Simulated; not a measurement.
Results of PBE0 (PAW) for SbTeI (C2/m, No. 12; cell taken from a computed entry).

Settings: plane-wave cutoff 460 eV, 6×6×4 k mesh (along the axes of the cell as run), Fermi–Dirac smearing 0.01 eV, scalar-relativistic PAW data made under PBE.

Cell (relaxed with PBEsol):

Space group C2/m (No. 12); a = 13.7656 Å, b = 4.2059 Å, c = 9.1630 Å, α = γ = 90.00°, β = 128.96°

```json
[
 {"atom": "Sb", "site": "4i", "symmetry": "m", "x": "0.1324", "y": "0.0000", "z": "0.7499"},
 {"atom": "Te", "site": "4i", "symmetry": "m", "x": "0.1748", "y": "0.0000", "z": "0.0967"},
 {"atom": "I", "site": "4i", "symmetry": "m", "x": "0.0802", "y": "0.5000", "z": "0.3662"}
]
```
(The calculation used a cell of 6 atoms; values per cell refer to that cell.)

Problem. What does this level give for the band gap, smallest direct gap on the k points sampled and direct gap at Γ?

Solution. 
- band gap: 1.75 eV
- smallest direct gap on the k points sampled: 2.17 eV
- direct gap at Γ: 3.05 eV

Note: cell and atoms aren't relaxed at this level (largest force component 0.25 eV/Å, pressure 0.9 GPa); this cell isn't known to be the ambient phase, and symmetry holds it in the calculation.

Spin–orbit coupling is not included; with these elements it can move the gap by several tenths of an eV or more.

The computed numbers hold no vibrational or temperature effects.

Cost on a shared machine: around 60 core-minutes (rough).
